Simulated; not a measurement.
# AlP under load (space group R3m): band-edge transport data

Input:

```xyz
2
Lattice="0.0136 2.7495 2.7495 2.7495 0.0136 2.7495 2.7495 2.7495 0.0136" Properties=species:S:1:pos:R:3 pbc="T T T"
Al    -0.0019    -0.0019    -0.0019
P      4.1364     4.1364     4.1364
```

All values below come from r2SCAN with spin-orbit coupling, rigid bands (plane waves, PAW). Condition of this run: uniaxial stress along [111] of -1 GPa (compression positive) (the target of the relaxation). Cell: cell and atoms relaxed with r2SCAN, then loaded as said.

```json
{
  "band_gap": "1.89 eV",
  "electron conductivity mass (300 K, dilute)": "0.34 mₑ",
  "hole conductivity mass (300 K, dilute)": "0.67 mₑ",
  "effective density of states N_c (300 K)": "1.7e19 cm⁻³",
  "effective density of states N_v (300 K)": "3.6e19 cm⁻³",
  "density_of_states_mass_electrons": "0.76 mₑ",
  "density_of_states_mass_holes": "1.27 mₑ",
  "Seebeck coefficient, n-type 1e19 cm⁻³, 300 K": "-264 μV/K",
  "best n-type power factor at 300 K for τ = 10 fs (best axis; densities from 1e16 to 1e21 cm⁻³ tried, whether or not they can be reached)": "7.9 μW/(cm·K²) at 1e20 cm⁻³",
  "Seebeck coefficient, p-type 1e19 cm⁻³, 300 K": "381 μV/K",
  "best p-type power factor at 300 K for τ = 10 fs (best axis; densities from 1e16 to 1e21 cm⁻³ tried, whether or not they can be reached)": "21 μW/(cm·K²) at 3e20 cm⁻³"
}
```

Rigid bands; masses and Seebeck coefficients take one relaxation time τ for all states and one kind of carrier; polarons and phonon drag are left out.
